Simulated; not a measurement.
# CdS: band gap against strain

CdS (zinc blende, F-43m, 26.022 Å³/atom at rest) under an equal strain ε in the (001) plane with the normal axis free, as in a coherent film. PBE in a plane-wave DFT program (PAW, default set), 420 eV, 10×10×10 Γ-centred mesh, Fermi-Dirac smearing 0.05 eV; ions are relaxed within the symmetry of each cell. Gaps are the smallest over the k-mesh and a band path, without spin-orbit coupling; in all rows the valence edge lies at Γ and the conduction edge at Γ.

Here s stands for strain and Eg for gap.

| strain (%) | gap (eV) |
|---|---|
| 0.00 | 1.042 |
| 0.50 | 1.012 |
| 1.00 | 0.984 |
| 1.50 | 0.956 |
| 3.00 | ? |

Task: Fit Eg against s with a straight line, and predict the withheld value at s = 3.00.

Result: Means: s 0.75000, Eg 0.9985. About the means, the sum of products is -0.071500 and the sum of squares of s is 1.2500; the slope is their ratio. Least squares gives Eg = 1.0414 - 0.05720·s. Residuals (row less fit): 0.0006, -0.0008, -0.0002, 0.0004; standard error 0.0008 (degrees of freedom: 2). Over these rows the gap moves by -5.7 ± 0.07 eV per unit strain. At the withheld row, Eg = 1.0414 - 0.05720 × 3.0 = 0.8698 eV. The calculation gives 0.877 eV, 0.0072 eV above the prediction (4.4 % of the range of Eg in the table). The row lies outside the fitted rows, so this is an extrapolation. From the scatter of the fitted rows alone, a prediction at this place has a standard error of 0.0018 eV, so the miss is 4.0 times that.

One order more, fitted to all 7 runs of the series, follows each within 0.001, so the miss is the next term of a smooth law. CdS is here a metastable form; wurtzite is the usual one. Rows are the converged runs of the series near zero and its far end; series whose fitted rows scatter by over a few per cent of the range, as at a crossing or softening among them, aren't shown in this form. Most that stay on the fit to the last digits aren't either.
